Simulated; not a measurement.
Step 1 of the relaxation of B interstitial in fcc Pt, charge 0: positions (Å) and forces (eV/Å). These are PBE, PAW (plane waves to 420 eV) values and carry that method's errors. 6×6×6 shifted k-points, no spin polarisation. The relaxation began from host sites. No random moves were made, so the site's symmetry is held. Other starts of this defect can end lower.

```
33
Lattice="7.9400 0.0000 0.0000 0.0000 7.9400 0.0000 0.0000 0.0000 7.9400" Properties=species:S:1:pos:R:3:forces:R:3 pbc="T T T"
Pt     0.0000     0.0000     0.0000    0.0000    0.0000   -2.8597
Pt     0.0000     1.9850     1.9850    0.0000    2.8597    0.0000
Pt     1.9850     0.0000     1.9850    2.8597    0.0000    0.0000
Pt     1.9850     1.9850     0.0000    0.2259    0.2259   -0.2259
Pt     0.0000     0.0000     3.9700    0.0000    0.0000    2.8597
Pt     0.0000     1.9850     5.9550    0.0000    0.0785    0.0000
Pt     1.9850     0.0000     5.9550    0.0785    0.0000    0.0000
Pt     1.9850     1.9850     3.9700    0.2259    0.2259    0.2259
Pt     0.0000     3.9700     0.0000    0.0000    0.0000   -0.0785
Pt     0.0000     5.9550     1.9850    0.0000   -2.8597    0.0000
Pt     1.9850     3.9700     1.9850    0.0785    0.0000    0.0000
Pt     1.9850     5.9550     0.0000    0.2259   -0.2259   -0.2259
Pt     0.0000     3.9700     3.9700    0.0000    0.0000    0.0785
Pt     0.0000     5.9550     5.9550    0.0000   -0.0785    0.0000
Pt     1.9850     3.9700     5.9550   -0.0267    0.0000    0.0000
Pt     1.9850     5.9550     3.9700    0.2259   -0.2259    0.2259
Pt     3.9700     0.0000     0.0000    0.0000    0.0000   -0.0785
Pt     3.9700     1.9850     1.9850    0.0000    0.0785    0.0000
Pt     5.9550     0.0000     1.9850   -2.8597    0.0000    0.0000
Pt     5.9550     1.9850     0.0000   -0.2259    0.2259   -0.2259
Pt     3.9700     0.0000     3.9700    0.0000    0.0000    0.0785
Pt     3.9700     1.9850     5.9550    0.0000   -0.0267    0.0000
Pt     5.9550     0.0000     5.9550   -0.0785    0.0000    0.0000
Pt     5.9550     1.9850     3.9700   -0.2259    0.2259    0.2259
Pt     3.9700     3.9700     0.0000    0.0000    0.0000    0.0267
Pt     3.9700     5.9550     1.9850    0.0000   -0.0785    0.0000
Pt     5.9550     3.9700     1.9850   -0.0785    0.0000    0.0000
Pt     5.9550     5.9550     0.0000   -0.2259   -0.2259   -0.2259
Pt     3.9700     3.9700     3.9700    0.0000    0.0000   -0.0267
Pt     3.9700     5.9550     5.9550    0.0000    0.0267    0.0000
Pt     5.9550     3.9700     5.9550    0.0267    0.0000    0.0000
Pt     5.9550     5.9550     3.9700   -0.2259   -0.2259    0.2259
B      0.0000     0.0000     1.9850    0.0000    0.0000    0.0000
```

The cell's energy here lies 0.86 eV above the relaxed end, reached after 4 steps.
